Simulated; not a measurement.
```yaml
crystal:
  lattice:
    - [3.96182, 0.00000, 0.00000]
    - [0.00000, 2.84209, 2.85131]
    - [0.00000, -2.84209, 2.85131]
  atoms:
    - { symbol: K, position: [0.00000, 0.00261, 0.00261] }
    - { symbol: Nb, position: [0.50000, 0.51513, 0.51513] }
    - { symbol: O, position: [0.50000, 0.98224, 0.48642] }
    - { symbol: O, position: [0.00000, 0.48193, 0.48193] }
    - { symbol: O, position: [0.50000, 0.48642, 0.98224] }
```

Another polymorph of this substance is known too; which is more stable was not tested here. K is the large-site (A) cation and Nb the one bonded closest to the anions (B).

**Question.** Give the diagonal Born effective charges atom by atom and the electronic dielectric tensor from linear response, PBEsol functional, plane-wave PAW.

**Answer.** 
| atom | Z*xx | Z*yy | Z*zz |
|---|---|---|---|
| K1 | 1.14 | 1.18 | 1.16 |
| Nb2 | 8.96 | 8.07 | 7.22 |
| O3 | -1.60 | -3.89 | -3.43 |
| O4 | -6.90 | -1.47 | -1.52 |
| O5 | -1.60 | -3.89 | -3.43 |

ε∞ diagonal: 6.0, 5.5, 5.2. The program warned that the k mesh resolves the field response only roughly, so the permittivities are not converged. Away from Γ the polar cell without biaxial strain shows no imaginary mode on a 2×2×2 mesh. At Γ this cell has an unstable mode of 53i cm⁻¹, so it is a symmetry-held saddle and not a minimum.
